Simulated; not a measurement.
How the bulk modulus of LaScO2F (model structure, started from the SrVO2H type, P4/mmm, No. 123, 5 atoms in the cell) moves with the method

No measured value is used here.

```csv
level (code),value (GPa),cell (Å³/atom)
LDA,?,13.05
PBEsol,142,13.47
r²SCAN,141,13.75
```

Q: Complete the blanks.

A: 
- LDA, value (GPa): 156

LDA, PBEsol, r²SCAN: the bulk modulus is −V dP/dV from two relaxed cells at ±2 % in volume. Each level is taken at its own relaxed cell. The runs are without spin polarisation, though the cell has an odd number of electrons and comes out metallic; magnetic states were not tried. Cutoffs differ between the levels. The program's density-functional and Hartree–Fock values are scalar-relativistic unless marked +SOC, with PAW data made under PBE.

A model structure was made by putting elements into a prototype or built by hand; it is no filed structure, need not be a known phase, and can be a saddle point held by its symmetry.
